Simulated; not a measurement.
A geometry from early in the relaxation of the (100) surface of rock-salt TiN, Nb on all Ti sites of the second plane (bottom of the slab: a bare face, its two planes held).

Host crystal: rock-salt TiN, a metal or without a clear band gap (PBE).

```
CELL_PARAMETERS angstrom
      3.00301     0.00000     0.00000
      0.00000     3.00301     0.00000
      0.00000     0.00000    27.00000
ATOMIC_POSITIONS crystal
  N  0.00000 0.00000 0.30250
  Ti 0.50000 0.50000 0.30250
  N  0.50000 0.50000 0.38114
  Ti 0.00000 0.00000 0.38114
  N  0.00000 0.00000 0.45979
  Ti 0.50000 0.50000 0.45979
  N  0.50000 0.50000 0.53843
  Ti 0.00000 0.00000 0.53843
  N  0.00000 0.00000 0.61797
  Nb 0.50000 0.50000 0.61797
  N  0.50000 0.50000 0.69750
  Ti 0.00000 0.00000 0.69750
```

Slab: 12 atoms, 10.7 Å thick at the start; k 12x12x1, smearing 0.1 eV, dipole-corrected; one frame; start symmetry kept, larger cells not searched; no spin, no spin-orbit, no U.

Problem. Which of the free atoms feel forces over three tenths of the largest in PBE, and what are they? Held atoms (counted from 1): 1, 2, 3, 4.

Solution. 

```csv
atom,Fx (eV/Å),Fy,Fz
N11,0.00,0.00,1.81
Ti12,0.00,0.00,-1.67
N9,0.00,0.00,0.76
N7,0.00,0.00,-0.71
```
